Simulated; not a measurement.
Cell of (Sn)7/(GaSb)7 zinc blende (110) superlattice on Sn (the substrate's cell is 0.1 % off cubic on its mesh, so the two in-plane strains differ), with its geometry taken from a PBE run:

```yaml
crystal:
  lattice:
    - [4.71039, 0.00000, 0.00000]
    - [0.00000, 6.65201, 0.00000]
    - [0.00000, 0.00000, 31.36894]
  atoms:
    - { symbol: Sn, position: [0.00000, 0.00219, 0.00240] }
    - { symbol: Sn, position: [0.50000, 0.25687, 0.99939] }
    - { symbol: Sn, position: [0.50000, 0.49443, 0.07627] }
    - { symbol: Sn, position: [0.00000, 0.74639, 0.07700] }
    - { symbol: Sn, position: [0.00000, 0.99819, 0.15174] }
    - { symbol: Sn, position: [0.50000, 0.24818, 0.15182] }
    - { symbol: Sn, position: [0.50000, 0.49843, 0.22675] }
    - { symbol: Sn, position: [0.00000, 0.74794, 0.22675] }
    - { symbol: Sn, position: [0.00000, 0.99819, 0.30176] }
    - { symbol: Sn, position: [0.50000, 0.24818, 0.30168] }
    - { symbol: Sn, position: [0.50000, 0.49443, 0.37723] }
    - { symbol: Sn, position: [0.00000, 0.74639, 0.37650] }
    - { symbol: Sn, position: [0.00000, 0.00219, 0.45109] }
    - { symbol: Sn, position: [0.50000, 0.25687, 0.45411] }
    - { symbol: Ga, position: [0.50000, 0.50564, 0.52274] }
    - { symbol: Sb, position: [0.00000, 0.73894, 0.52478] }
    - { symbol: Ga, position: [0.00000, 0.01005, 0.59124] }
    - { symbol: Sb, position: [0.50000, 0.24696, 0.59080] }
    - { symbol: Ga, position: [0.50000, 0.50680, 0.65887] }
    - { symbol: Sb, position: [0.00000, 0.74606, 0.65861] }
    - { symbol: Ga, position: [0.00000, 0.00652, 0.72675] }
    - { symbol: Sb, position: [0.50000, 0.24573, 0.72675] }
    - { symbol: Ga, position: [0.50000, 0.50680, 0.79462] }
    - { symbol: Sb, position: [0.00000, 0.74606, 0.79488] }
    - { symbol: Ga, position: [0.00000, 0.01005, 0.86226] }
    - { symbol: Sb, position: [0.50000, 0.24696, 0.86270] }
    - { symbol: Ga, position: [0.50000, 0.50564, 0.93076] }
    - { symbol: Sb, position: [0.00000, 0.73894, 0.92872] }
```

Computed with HSE06 with spin-orbit coupling (plane waves to 420 eV, PAW).  Its k-point mesh 4×3×1, Fermi–Dirac width 0.01 eV. HSE06 ran on meshes of its own (4×3×1); its edges and gaps are taken over the mesh and over extra points off it, mostly where PBE has its edges.

### Question
Give the plane-averaged electrostatic potential energy of an electron along the normal (the smooth PAW potential), about its mean over the cell. Give single values at points some 0.5 Å apart; these are too sparse to trace every peak and trough, so a stretch that looks flat may still oscillate between them.

### Answer
```
z (Å)   V (eV)
------  ------
0.000     1.10
0.581    -0.45
1.017     1.51
1.597     0.43
2.178     0.59
2.614     0.65
3.195     0.31
3.776     1.48
4.212    -0.47
4.792     1.13
5.228    -0.37
5.809     1.72
6.390    -0.07
6.826     0.30
7.407     0.27
7.987     0.81
8.423     1.70
9.004    -0.36
9.585     0.97
10.021   -0.47
10.602    1.96
11.182   -0.36
11.618    0.68
12.199   -0.07
12.635    0.47
13.216    1.47
13.797   -0.17
14.232    1.10
14.813   -0.39
15.394    1.72
15.830   -0.49
16.411   -2.26
16.992   -0.76
17.427    1.36
18.008   -0.94
18.589   -2.25
19.025   -1.12
19.606    1.56
20.041   -0.39
20.622   -2.24
21.203   -0.84
21.639    1.49
22.220   -0.63
22.801   -2.25
23.236   -1.32
23.817    1.58
24.398   -0.87
24.834   -2.21
25.415   -1.13
25.996    1.56
26.431   -0.38
27.012   -2.26
27.448   -1.55
28.029    1.32
28.610   -0.79
29.045   -2.19
29.626   -1.22
30.207    1.73
30.643    0.09
31.224    0.78
```
